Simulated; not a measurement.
A structure of MoS2 on MoS2 on MoS2 (MoS2 trigonal-prismatic (1H); facing S atop S, which symmetry holds and which is mostly a maximum against sliding) off equilibrium:

```
CELL_PARAMETERS angstrom
      3.15398     0.00000     0.00000
     -1.57699     2.73143     0.00000
      0.00000     0.00000    33.56000
ATOMIC_POSITIONS crystal
  S  0.66667 0.33333 0.26818
  Mo 0.33333 0.66667 0.31466
  S  0.66667 0.33333 0.36114
  S  0.66667 0.33333 0.45352
  Mo 0.33333 0.66667 0.50000
  S  0.66667 0.33333 0.54648
  S  0.66667 0.33333 0.63886
  Mo 0.33333 0.66667 0.68534
  S  0.66667 0.33333 0.73182
```

Level of theory: PBE+D3(BJ) (plane waves to 420 eV, PAW). Scalar-relativistic, without spin–orbit coupling; the runs are not spin-polarised. Its k-point mesh 12×12×1, Fermi–Dirac width 0.01 eV. A dipole correction is on.

Q: What forces act on the atoms (eV/Å, in the order given)?

A: 
| atom | Fx | Fy | Fz |
|---|---|---|---|
| S1 | 0.000 | 0.000 | -0.141 |
| Mo2 | 0.000 | 0.000 | -0.004 |
| S3 | 0.000 | 0.000 | -0.225 |
| S4 | 0.000 | 0.000 | 0.229 |
| Mo5 | 0.000 | 0.000 | 0.000 |
| S6 | 0.000 | 0.000 | -0.229 |
| S7 | 0.000 | 0.000 | 0.225 |
| Mo8 | 0.000 | 0.000 | 0.004 |
| S9 | 0.000 | 0.000 | 0.141 |
